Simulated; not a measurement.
A periodic model of liquid or glassy (it is in mid-quench) Si$_{24}$O$_{46}$F$_{4}$: The frame is taken from the quench, at a set temperature of 2320 K (mean kinetic temperature of the ramp that ends there 2348 K), run with the CHGNet potential and a short-range wall. O and F atoms were pushed apart under 1.9 Å during the dynamics, to hinder bonds among them. The volume is set by the preparation, not predicted. It is a model cell: composition and starting density were chosen by hand, and all elements were melted together. The stretch lasted under a few ps.

```
F2O23Si12
1.0
   10.40575     0.00000     0.00000
    0.00000    10.40575     0.00000
    0.00000     0.00000    10.40575
Si O F
24 46 4
Direct
  0.11734   0.94462   0.11555
  0.74396   0.86844   0.78654
  0.12593   0.47379   0.14996
  0.05122   0.70713   0.30599
  0.21956   0.28116   0.37871
  0.88428   0.10932   0.14854
  0.28593   0.79878   0.47767
  0.26574   0.64570   0.71980
  0.86222   0.95041   0.57633
  0.38425   0.40448   0.60126
  0.77658   0.71200   0.44464
  0.36489   0.07862   0.97389
  0.39622   0.05447   0.41413
  0.53245   0.83934   0.31299
  0.68243   0.42248   0.51613
  0.86272   0.36802   0.00536
  0.12437   0.68880   0.94534
  0.92156   0.20433   0.42619
  0.66025   0.30081   0.77880
  0.41931   0.34556   0.90760
  0.63198   0.94119   0.05455
  0.57823   0.03601   0.64339
  0.03489   0.48614   0.64927
  0.83395   0.60420   0.83861
  0.93141   0.10051   0.54775
  0.97604   0.68833   0.90835
  0.25276   0.01517   0.11776
  0.85606   0.79904   0.56355
  0.15212   0.57202   0.67645
  0.56344   0.34071   0.90995
  0.81878   0.26953   0.14113
  0.28503   0.95202   0.45778
  0.27431   0.77998   0.63779
  0.32368   0.23435   0.98593
  0.07024   0.55703   0.26438
  0.78283   0.29076   0.87477
  0.91226   0.10551   0.30072
  0.15879   0.73462   0.41842
  0.74965   0.70737   0.75563
  0.85047   0.97057   0.74508
  0.75696   0.02893   0.13018
  0.51321   0.02196   0.98834
  0.61064   0.17670   0.71994
  0.24420   0.66616   0.86252
  0.71472   0.02624   0.54968
  0.43419   0.10350   0.57522
  0.68814   0.40974   0.67005
  0.05303   0.83247   0.21102
  0.78253   0.53864   0.97620
  0.90513   0.68603   0.35692
  0.80533   0.32954   0.46394
  0.51683   0.38466   0.49885
  0.14835   0.84044   0.98799
  0.58956   0.89778   0.73478
  0.29999   0.14639   0.33999
  0.39146   0.75026   0.38786
  0.00942   0.06604   0.07229
  0.72621   0.85110   0.95719
  0.17995   0.60224   0.06900
  0.08357   0.29230   0.41987
  0.54506   0.84999   0.14875
  0.22318   0.36701   0.23811
  0.52095   0.99664   0.36188
  0.67724   0.82934   0.37433
  0.02367   0.38028   0.01185
  0.36175   0.31147   0.74251
  0.71483   0.58538   0.50928
  0.91061   0.48216   0.76322
  0.28465   0.37371   0.47830
  0.38476   0.56801   0.65904
  0.31365   0.02884   0.84315
  0.34991   0.46948   0.94902
  0.11192   0.35005   0.68233
  0.95313   0.49976   0.51889
```

Calculation: PBE, scalar-relativistic without spin-orbit coupling (plane waves to 420 eV, PAW). Sampling: the zone centre alone; Fermi-Dirac width 0.1 eV; no spin polarisation.

Problem. What static pressure (without the ions' kinetic part) does the frame have on this sampling and cutoff?

Solution. -4.13 GPa

Problem. Give the DFT forces beside those of the CHGNet potential, and the mean absolute difference of the components.

Solution. 
```
atom      Fx     Fy     Fz  Fx CHGNet  Fy CHGNet  Fz CHGNet
----  ------  -----  -----  ---------  ---------  ---------
Si1    -0.46  -2.34  -4.39      -0.52      -2.19      -3.95
Si2    -3.21  -2.75   3.98      -2.89      -2.30       3.83
Si3     1.69  -1.80  -1.17       1.99      -2.12      -1.08
Si4     0.46  -0.06   0.76       0.28      -0.21       0.94
Si5     5.02   0.32  -5.08       5.05       0.48      -5.06
Si6    -2.25   3.27  -0.06      -2.32       3.29       0.05
Si7    -3.40   1.93   3.67      -3.82       2.04       3.91
Si8     5.55   3.59  -2.89       5.60       3.76      -2.66
Si9    -3.06   6.92   2.45      -2.91       6.74       2.29
Si10    0.68   0.28   0.63       0.51       0.31       0.40
Si11    1.45   1.49  -0.83       1.48       1.65      -0.68
Si12   -2.14  -0.22   3.60      -1.66       0.11       4.19
Si13   -3.83   1.05   5.84      -3.45       0.69       5.48
Si14   -1.15   1.27  -0.10      -1.00       1.14      -0.12
Si15   -1.07  -0.25   0.60      -0.84      -0.13       0.47
Si16   -1.85  -0.34  -0.92      -1.95      -0.60      -0.78
Si17   -1.52   2.82   4.48      -1.43       2.60       4.68
Si18    1.09   1.43   0.65       1.13       1.94       0.85
Si19    1.88   2.57   3.37       2.12       2.63       2.81
Si20   -7.17  -2.54  -3.20      -6.72      -3.37      -3.33
Si21    3.09   0.15  -0.05       3.25       0.21      -0.18
Si22    0.36   2.15  -1.20       0.53       2.05      -1.15
Si23   -2.95  -3.86   2.41      -2.92      -3.40       2.92
Si24    3.64  -0.69   2.71       3.29      -0.54       2.61
O25     0.94  -1.41  -0.81       1.46      -1.61      -0.86
O26    -2.30  -1.43  -1.98      -2.34      -1.49      -2.03
O27     2.95   1.41  -1.42       2.97       1.53      -1.41
O28    -0.12  -0.60  -1.79      -0.18      -0.62      -2.03
O29    -5.64  -1.65  -2.72      -5.96      -1.79      -2.71
O30     3.75   0.03  -1.05       3.33       0.10      -0.98
O31     2.00   0.48  -2.87       1.99       0.59      -2.89
O32    -0.23  -0.38  -0.20      -0.24      -0.33      -0.01
O33     0.47   0.36  -1.26       0.48       0.35      -1.25
O34     3.01  -0.95  -0.65       3.13      -1.07      -0.72
O35    -1.21   0.41   0.96      -1.31       0.74       0.96
O36     2.71   0.31   1.92       2.53       0.27       1.79
O37     0.50   1.29   2.60       0.49       1.35       2.80
O38    -1.99  -0.67  -0.55      -2.09      -0.74      -0.68
O39     0.75   0.28   1.01       0.82       0.25       0.96
O40     1.12  -1.06  -1.44       0.91      -1.26      -1.13
O41    -3.85  -2.38  -1.42      -4.03      -2.58      -1.55
O42    -0.61   1.30  -0.01      -0.74       1.50      -0.15
O43    -0.96  -4.14  -0.93      -0.99      -3.83      -0.69
O44     2.72   0.32   0.09       2.73       0.21      -0.20
O45    -1.37  -1.34   0.27      -1.89      -1.54       0.12
O46     2.83  -2.33  -1.33       2.73      -2.36      -1.20
O47    -0.37  -0.27   1.80      -0.60      -0.39       2.00
O48     0.19   1.04   0.45       0.19       0.97       0.35
O49     0.95  -2.40  -0.39       1.13      -2.31      -0.27
O50    -2.12   0.83   0.27      -2.22       0.96       0.30
O51     0.14  -1.76  -1.22       0.16      -2.12      -1.65
O52     2.23   1.00   0.59       2.23       1.11       0.89
O53    -0.89   1.23   1.24      -0.95       1.42       1.09
O54     0.82   2.21  -0.91       0.77       2.15      -0.89
O55    -0.50   3.12  -0.04      -0.63       3.37      -0.12
O56     7.79  -0.48  -4.50       8.09      -0.60      -4.46
O57     1.29  -1.75   0.45       1.37      -1.83       0.22
O58    -1.29   1.88  -1.71      -1.45       1.85      -1.62
O59    -1.09  -2.06   0.27      -1.12      -2.01       0.01
O60   -10.65  -2.98   1.83     -11.07      -3.43       1.97
O61    -0.13  -1.10   3.06      -0.11      -1.09       3.22
O62    -1.37   1.07  -2.23      -1.28       0.91      -2.51
O63     1.75  -2.55  -2.70       1.53      -2.29      -2.68
O64     0.96  -3.95   0.95       1.10      -4.04       1.04
O65    -0.26   1.56   2.30      -0.09       1.85       2.31
O66     1.82   2.49  -0.52       1.75       2.53      -0.35
O67    -0.76  -0.95  -1.50      -0.83      -0.96      -1.50
O68     1.58   2.01  -1.74       2.14       2.02      -1.99
O69     2.27   1.53   3.56       2.57       1.53       3.81
O70     1.52  -3.81  -1.10       1.71      -4.03      -1.16
F71    -0.25  -0.53  -0.70      -0.47      -0.74      -1.28
F72     0.12   1.23   0.69      -0.23       1.79       0.75
F73    -1.94   0.82  -0.85      -1.76       0.43      -0.70
F74     1.84   0.33   1.00       1.48       0.47       0.67
```
(forces in eV/Å)
Mean absolute difference 0.169 eV/Å against an r.m.s. DFT component of 2.30 eV/Å.
